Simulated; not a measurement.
The parent structure is CaO in the rock salt structure (space group Fm-3m, No. 225).

```
CaO
1.0
    0.00000     2.41535     2.41535
    2.41535     0.00000     2.41535
    2.41535     2.41535     0.00000
O Ca
1 1
Cartesian
  0.00000   0.00000   0.00000
  2.41535   2.41535   2.41535
```

Cartesian axes are those of the cell as printed.

All numbers come from PBE (plane waves to 420 eV, PAW, scalar-relativistic without spin-orbit coupling).

Free-standing slabs (2 atom(s) a layer) normal to the z axis with 15 Å of vacuum; in-plane cell held at bulk.

One change was made to it. Results:

The excess energy per area of both faces (slab less bulk energy over the cell's area: twice a surface energy) is 1.30 J/m²; the valence-band top at Γ (three highest levels, from the VBM) changes from 0.00, 0.00, 0.00 eV to 0.00, 0.00, -0.12 eV; the gap character is direct at Γ; the band gap shrinks by 0.84 eV, from 3.66 eV to 2.82 eV.

### Question
Which change produced these results?
(A) 3 layers
(B) 2 layers
(C) 6 layers

### Answer
A, 3 layers. For comparison, the band gap in the other runs: 2 layers gives 2.60 eV; 6 layers gives 2.96 eV.

The excess energy carries the mismatch between the slab's and the bulk's meshes. Whether these cells are dynamically stable was not tested. Labels are those of the standard path for the cell's own space group.

The program is a code for electronic structure.
